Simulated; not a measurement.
Run on a (001) slab of MgF2 (cut from a parent of space group no. 205; 12 atoms in the cell): relaxation of the atoms.

Method of the run: PBE (plane waves, PAW).

```
CELL_PARAMETERS angstrom
      4.94116     0.00000     0.00000
      0.00000     4.94116     0.00000
      0.00000     0.00000    20.11080
ATOMIC_POSITIONS crystal
  Mg 0.00000 0.50000 0.43769
  Mg 0.50000 0.50000 0.56231
  Mg 0.50000 0.00000 0.43769
  Mg 0.00000 0.00000 0.56231
  F  0.33993 0.16007 0.52241
  F  0.66007 0.83993 0.60220
  F  0.16007 0.83993 0.39780
  F  0.83993 0.16007 0.47758
  F  0.83993 0.33993 0.60220
  F  0.16007 0.66007 0.52241
  F  0.66007 0.66007 0.47758
  F  0.33993 0.33993 0.39780
```

Reference input (self-consistent single point, DFT, PBE, plane waves, default PAW files): basis.ecutwfc = 30.9 Ry; kpoints.mp_grid.grid = 5 5 1; hamiltonian.xc = pbe; hamiltonian.pseudopotentials = {kind: paw} (the program's default PAW files); scf.occupations.method = methfessel_paxton; scf.occupations.width = 0.0073 Ry; efield.axis = 3; efield.dipole_correction = true. This run's input differs from it in these lines:

```diff
@@ -31,2 +31,3 @@
   occupations: { method: methfessel_paxton, width: 0.0073 Ry }
+relax: {}
 output:
```

Output (repeated stretches shortened):

```
   [... SCF lines of the steps left out ...]
relax step   1: F+E_penalty+E_count = -14178.34905325 eV  Δ(F+E_penalty+E_count) = +0.000e0 eV  max|allowed force component| = 1.337e0 eV/Å  Δτ_max = 0.0000 Å  (8 SCF iters, dr2 threshold 2.50e-6 eV, accepted)
relax step   2: F+E_penalty+E_count = -14178.97762596 eV  Δ(F+E_penalty+E_count) = -6.286e-1 eV  max|allowed force component| = 7.963e-1 eV/Å  Δτ_max = 0.1068 Å  (6 SCF iters, dr2 threshold 1.00e-4 eV, accepted)
relax step   3: F+E_penalty+E_count = -14179.29070967 eV  Δ(F+E_penalty+E_count) = -3.131e-1 eV  max|allowed force component| = 1.571e-1 eV/Å  Δτ_max = 0.0916 Å  (5 SCF iters, dr2 threshold 3.96e-5 eV, accepted)
relax step   4: F+E_penalty+E_count = -14179.30249472 eV  Δ(F+E_penalty+E_count) = -1.179e-2 eV  max|allowed force component| = 7.435e-2 eV/Å  Δτ_max = 0.0416 Å  (6 SCF iters, dr2 threshold 1.54e-6 eV, accepted)
relax step   5: F+E_penalty+E_count = -14179.30465571 eV  Δ(F+E_penalty+E_count) = -2.161e-3 eV  max|allowed force component| = 6.679e-3 eV/Å  Δτ_max = 0.0123 Å  (5 SCF iters, dr2 threshold 3.46e-7 eV, accepted)
relax step   6: F+E_penalty+E_count = -14179.30465580 eV  Δ(F+E_penalty+E_count) = -9.712e-8 eV  max|allowed force component| = 6.578e-3 eV/Å  Δτ_max = 0.0000 Å  (2 SCF iters, accepted)
the relaxation is at rest under the 2 symmetry operations that the run kept from its start: a minimum is not shown …
Stability not checked (fill_not_monotonic)
Free energy (F): -14179.304656 eV
Internal energy: -14179.304656 eV  (E = F + TS)
E sigma→0 (E₀):  -14179.304656 eV
Fermi energy:    -2.347901 eV
Dipole field:    D = 0.000002 V/Å  (p = 0.000006 e·Å, saw-weighted, corrected)
Work function:   Φ+ = 5.4627 eV   Φ− = 5.4626 eV
   [... lines left out ...]
Levels:          The Fermi level and band energies are counted from a zero that moves with the ramp; work functions are not
   [... lines left out ...]
    - { symbol: F, position: [0.8349188772912642, 0.32155988955961967, 0.5991262428385915] }
    - { symbol: F, position: [0.17428502326526946, 0.675000586655777, 0.5300762429756869] }
    - { symbol: F, position: [0.6742849358874209, 0.675000556864251, 0.4699219657624557] }
    - { symbol: F, position: [0.33491872837771425, 0.32155969860635725, 0.4008721129458189] }
```

The run converged. 

Summary of the result:
* **Free energy E − TS (on the zero of these files)**: -14179.3047 eV
* **Top of the valence band (on the code's own zero)**: -5.23 eV
* **Gap on the k-point mesh**: 5.75 eV
* **Largest force (vector length)**: 0.009 eV/Å
* **Relaxation steps**: 6

The starting cell comes from a database of computed structures (which also holds hypothetical and non-ambient phases and stackings), without a prior relaxation at this level. The slab is cut from that crystal, and its faces start unrelaxed. Its lattice was rescaled in the plane by a random factor within 2.5 % of one. Spin polarisation is off, though cut faces can carry moments; a gap of a slab can lie between surface states.

Cost on one core of a shared machine: roughly 2 min.

Keys are those of the program.
